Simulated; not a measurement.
Output of an unnamed-code run (abridged):

```
WARN dft: RAYON_NUM_THREADS=1 ignored (pool sized by the plan → 1); use --threads N
basis.fft_grid_basis auto: the FFT boxes are laid along the combinations [[1, 0, -1], [0, 1, -1], [0, 0, 1]] of the cell's own vectors, 3.217, 3.217 and 5.515 …
Pseudopotentials: kind: paw
Pseudopotential: Na, paw, valence charge 9
Pseudopotential: Mo, paw, valence charge 14
Pseudopotential: O, paw, valence charge 6
Crystal: 4 atoms, lattice volume = 46.556 Å³
Basis set: ecut = 420 eV, 923 PW (Γ), FFT grids on a1−a3, a2−a3, a3
Bands: 23, of which v1, the nominal top of the filled ones, is band 18 counted from 1 (17 counted from 0)
Symmetry: 12 space group operations
Space group: R-3m (ITA 166), of the structure as read, at distance tolerance 3.6e-5 Å
Magnetic group: BNS 166.97 (UNI 1327), of the structure as read, at distance tolerance 3.6e-5 Å
k-points: 85 of 729
PAW frozen core: Na, regenerated for the run's functional, and the local potential with it
PAW frozen core: Mo, regenerated for the run's functional, and the local potential with it
PAW frozen core: O, regenerated for the run's functional, and the local potential with it
Initial density: superposition of atomic densities (chi_scale 0.1, normalization cell, long waves kept (reshape's long-wave potential 0.17 eV rms))
Starting moments: Σ|m| = 2 μB on 1 of 4 sites
Initial wavefunctions: pseudopotential atomic-orbital guess
Eigensolver: davidson
Functional: x = slater, c = lda
SCF iter   1: F=—  HF=-7423.309076 eV  |F-HF|=—  |Δ(HF+E_count)|=         —  Δρ=7.74e-2 (↑7.74e-2 ↓4.20e-2)  dr2=8.56e0  dr2_m=5.79e-1  M=0.361 μB ∫|m|=0.370 μB  β_m=0.30  ethr=3.10e-3  ⟨swp⟩=5.5  Hψ=15183  notcnv=0
Mixer restart at iter 1: flushing history
all-band conjugate gradients solve this SCF's bands
preconditioner: auto → Kerker (q_TF=auto, 2.602 Å⁻¹)
spin=Collinear: Kerker preconditioning applied to the charge; magnetization (m = ρ↑ − ρ↓) channel mixes plain (no charge-response kernel on spin).
SCF iter   2: F=—  HF=-7422.493467 eV  |F-HF|=—  |Δ(HF+E_count)|=   8.16e-1  Δρ=5.56e-2 (↑5.56e-2 ↓3.03e-2)  dr2=5.16e0  dr2_m=2.99e-1  M=0.331 μB ∫|m|=0.335 μB  β_m=0.65  ethr=3.10e-3  ⟨swp⟩=2.7  Hψ=8063  notcnv=0
SCF iter   3: F=—  HF=-7420.952385 eV  |F-HF|=—  |Δ(HF+E_count)|=    1.54e0  Δρ=9.71e-3 (↑9.71e-3 ↓9.52e-3)  dr2=4.32e-1  dr2_m=9.04e-3  M=0.062 μB ∫|m|=0.064 μB  β_m=0.80  ethr=3.10e-3  ⟨swp⟩=3.1  Hψ=8813  notcnv=0
SCF iter   4: F=—  HF=-7420.875713 eV  |F-HF|=—  |Δ(HF+E_count)|=   7.67e-2  Δρ=5.00e-3 (↑5.00e-3 ↓4.46e-3)  dr2=6.35e-2  dr2_m=5.78e-4  M=-0.012 μB ∫|m|=0.014 μB  β_m=0.90  ethr=1.24e-3  ⟨swp⟩=2.0  Hψ=5971  notcnv=0
SCF iter   5: F=—  HF=-7420.863174 eV  |F-HF|=—  |Δ(HF+E_count)|=   1.25e-2  Δρ=3.60e-3 (↑3.43e-3 ↓3.60e-3)  dr2=1.97e-2  dr2_m=1.34e-4  M=-0.009 μB ∫|m|=0.009 μB  β_m=0.81  ethr=1.82e-4  ⟨swp⟩=2.3  Hψ=6185  notcnv=0
SCF iter   6: F=—  HF=-7420.861084 eV  |F-HF|=—  |Δ(HF+E_count)|=   2.09e-3  Δρ=8.89e-4 (↑6.95e-4 ↓8.89e-4)  dr2=1.78e-3  dr2_m=7.57e-5  M=-0.006 μB ∫|m|=0.006 μB  β_m=0.87  ethr=5.62e-5  ⟨swp⟩=2.2  Hψ=7038  notcnv=0
SCF iter   7: F=—  HF=-7420.860919 eV  |F-HF|=—  |Δ(HF+E_count)|=   1.65e-4  Δρ=3.22e-4 (↑2.18e-4 ↓3.22e-4)  dr2=1.45e-4  dr2_m=1.30e-5  M=-0.002 μB ∫|m|=0.003 μB  β_m=0.94  ethr=5.10e-6  ⟨swp⟩=2.0  Hψ=5878  notcnv=0
SCF iter   8: F=—  HF=-7420.860900 eV  |F-HF|=—  |Δ(HF+E_count)|=   1.99e-5  Δρ=8.37e-5 (↑8.37e-5 ↓7.40e-5)  dr2=1.11e-5  dr2_m=3.29e-7  M=-0.001 μB ∫|m|=0.001 μB  β_m=0.97  ethr=4.14e-7  ⟨swp⟩=2.0  Hψ=5806  notcnv=0
SCF iter   9: F=—  HF=-7420.860902 eV  |F-HF|=—  |Δ(HF+E_count)|=   2.22e-6  Δρ=2.77e-5 (↑2.70e-5 ↓2.77e-5)  dr2=1.23e-6  dr2_m=3.88e-8  M=0.000 μB ∫|m|=0.000 μB  β_m=0.98  ethr=3.16e-8  ⟨swp⟩=2.0  Hψ=6735  notcnv=0
SCF iter  10: F=—  HF=-7420.860902 eV  |F-HF|=—  |Δ(HF+E_count)|=   4.16e-8  Δρ=1.03e-5 (↑1.03e-5 ↓8.79e-6)  dr2=2.16e-7  dr2_m=2.48e-9  M=0.000 μB ∫|m|=0.000 μB  β_m=0.99  ethr=3.51e-9  ⟨swp⟩=2.0  Hψ=6722  notcnv=0
SCF iter  11: F=—  HF=-7420.860902 eV  |F-HF|=—  |Δ(HF+E_count)|=   8.25e-9  Δρ=1.94e-6 (↑1.94e-6 ↓1.46e-6)  dr2=2.42e-9  dr2_m=6.01e-10  M=0.000 μB ∫|m|=0.000 μB  β_m=1.00  ethr=6.18e-10  ⟨swp⟩=2.2  Hψ=5456  notcnv=0
SCF iter  12: F=—  HF=-7420.860902 eV  |F-HF|=—  |Δ(HF+E_count)|=  9.28e-11  Δρ=5.11e-7 (↑5.11e-7 ↓3.15e-7)  dr2=2.19e-10  dr2_m=3.24e-11  M=0.000 μB ∫|m|=0.000 μB  β_m=1.00  ethr=6.92e-12  ⟨swp⟩=2.2  Hψ=6722  notcnv=0
SCF iter  13: F=-7420.860902 eV  HF=-7420.860902 eV  |F-HF|=1.00e-11  |Δ(HF+E_count)|=  3.64e-12  Δρ=9.93e-8 (↑9.11e-8 ↓9.93e-8)  dr2=1.41e-11  dr2_m=5.57e-13  M=0.000 μB ∫|m|=0.000 μB  ethr=1.00e-12  ⟨swp⟩=1.0  Hψ=10919  notcnv=0
SCF 1 converged in 13 iterations: F = -7420.860902 eV  dr2 = 1.41e-11
WARN: the starting moments were not kept: the SCF closed with an absolute magnetisation of 1.3e-6 μB, where they sum to 2 μB in size (1 site) …
SCF converged after 13 iterations
Magnetization: 0.0000 μB (17.5000 up, 17.5000 down)
Absolute magnetization: 0.0000 μB (∫|ρ↑−ρ↓|, with the PAW one-centre terms)
Spin contamination: 0.0000 ħ² per cell (⟨S²⟩ above its minimum at these occupations)
Per-site moments (μB) at R_I (Å): [(-6.871820342419959e-9, 0.9936257797136477), (4.5239972264437677e-7, 0.8828491843982066), (1.6597424778550585e-7, 0.8828491843982066), (1.6597424772877867e-7, 0.8828491843982066)]
Free energy (F): -7420.860902 eV
Harris-Foulkes:  -7420.860902 eV  (|F-HF|=1.00e-11)
Internal energy: -7420.842175 eV  (E = F + TS)
E sigma→0 (E₀):  -7420.851538 eV
Entropy (-TS):   -0.018727 eV (-4.682 meV/atom)
Fermi energy:    12.207958 eV
--- Per-component energies (eV) ---
  E_band       = -316.804965
  E_kinetic    = 907.549002
  E_local      = -2760.089996  (includes V_loc(G=0)·N_el)
  E_nonlocal   = 364.911462
  E_hartree    = 946.855135
  E_xc         = -364.032999
  E_vxc        = -462.769257  (∫ρ·V_xc dr)
  E_paw        = -3627.568814  (= ΣΔE_a)
  E_vpaw       = -260.121300  (= ΣTr[D̂ρ^β])
  E_aug_tail   = 0.004907  (compensation charges beyond the density's cutoff)
  E_ewald      = -2889.278422
  E_core_change = 0.807549  (= ΣΔE_core)
  E_smearing   = -0.018727  (= −TS)
  E_closure    = 0.000000  (closes the sum)
  Σ components = -7420.860902   (vs F -7420.860902, Δ=0.00e0)
--- Forces (eV/Å), atoms counted from 1 ---
  atom   1  Na     0.00000000     0.00000000     0.00000000
  atom   2  Mo     0.00000000     0.00000000     0.00000000
  atom   3  O      0.00000000     0.00000001    -0.46138413
  atom   4  O      0.00000000    -0.00000001     0.46138413
  max |Σ_I F_I| component: 5.55e-17 eV/Å
--- Stress (GPa, compression-positive) ---
      -23.581998       0.000000      -0.000000
        0.000000     -23.581998      -0.000001
       -0.000000      -0.000001       0.720310
  P = ⅓ Tr σ = -15.4812 GPa (-154.812 kbar)
  The stress holds the Pulay correction. Without it, at fixed plane waves, as pw.x and ABINIT print it: P = -16.1905 GPa
--- Band table (eV; the first three rows and the last of 170) ---
  k-point 0 ↑: bands = ["-49.8766", "-39.6116", "-23.9613", "-23.9613", "-23.8885", "-12.2039", "-12.0760", "-12.0760", "-8.1331", "-6.7425", "4.3262", "5.0257", "5.0257", "7.8959", "7.9394", "7.9394", "11.2356", "11.2356", "12.5615", "13.5353", [...]
  k-point 1 ↑: bands = ["-49.8724", "-39.6103", "-24.0107", "-23.9713", "-23.8781", "-12.1979", "-12.0970", "-12.0797", "-8.0053", "-6.8200", "4.5122", "5.0313", "5.1376", "7.3606", "7.7360", "7.9585", "11.3116", "11.5001", "12.6453", "13.8970", [...]
  k-point 2 ↑: bands = ["-49.8617", "-39.6069", "-24.1339", "-23.9966", "-23.8514", "-12.1824", "-12.1478", "-12.0891", "-7.6984", "-6.9900", "4.8035", "5.2892", "5.3990", "6.2839", "7.3721", "7.9760", "11.3582", "12.0174", "12.6558", "14.0886", [...]
  k-point 84 ↓: bands = ["-49.8724", "-39.6104", "-24.0108", "-23.9713", "-23.8776", "-12.2174", "-12.0960", "-12.0798", "-7.8356", "-6.9898", "4.8679", "5.1757", "5.2300", "7.0502", "7.3894", "7.6642", "11.2780", "11.5161", "12.4559", "14.4506", [...]
```

The structure:

```xyz
4
Lattice="1.6087 0.9288 5.1932 -1.6087 0.9288 5.1932 0.0000 -1.8576 5.1932" Properties=species:S:1:pos:R:3 pbc="T T T"
Na     0.0000     0.0000     7.7898
Mo     0.0000     0.0000     0.0000
O      0.0000     0.0000     4.1302
O      0.0000     0.0000    11.4495
```
Moments meant for the start (each program seeds them in its own way; μB, in the order of the atoms Na Mo O O): 0.0 2.0 0.0 0.0.

**Question.** Reconstruct the input of this run.

**Answer.** Other spellings and defaults could give the same log, and not every line can be read from it. The input that was run (DFT, LDA (PW92), plane waves, default PAW files made with PBE):

Unnamed-code input:
```yaml
crystal:
  lattice:
    - [1.608691, 0.928778, 5.193220]
    - [-1.608691, 0.928778, 5.193220]
    - [0.000000, -1.857557, 5.193220]
  atoms:
    - { symbol: Na, position: [0.500000, 0.500000, 0.500000] }
    - { symbol: Mo, position: [0.000000, 0.000000, 0.000000], spin: 2.0 }
    - { symbol: O, position: [0.265099, 0.265099, 0.265099] }
    - { symbol: O, position: [0.734901, 0.734901, 0.734901] }
basis:
  ecutwfc: 420.0
kpoints:
  mp_grid: { grid: [9, 9, 9] }
hamiltonian:
  xc: lda
  pseudopotentials: { kind: paw }
magnetization:
  spin_polarized: true
scf:
  occupations: { method: fermi_dirac, width: 0.05 }
output:
  forces: true
  eigenvalues: true
  stress: true
```

The starting cell comes from a database of computed structures (which also holds hypothetical and non-ambient phases and stackings), without a prior relaxation at this level. Its lattice was rescaled by up to half a per cent. The starting moments vanished: the run ended non-magnetic. The program warned that a starting moment was not kept. With a pressure of about -15 GPa the cell is away from its equilibrium volume at this level. The unnamed code's pressure includes its estimate of the finite-basis (Pulay) stress. Without the estimate this run gives -16.19 GPa.

The unnamed code is a program for electronic structure.
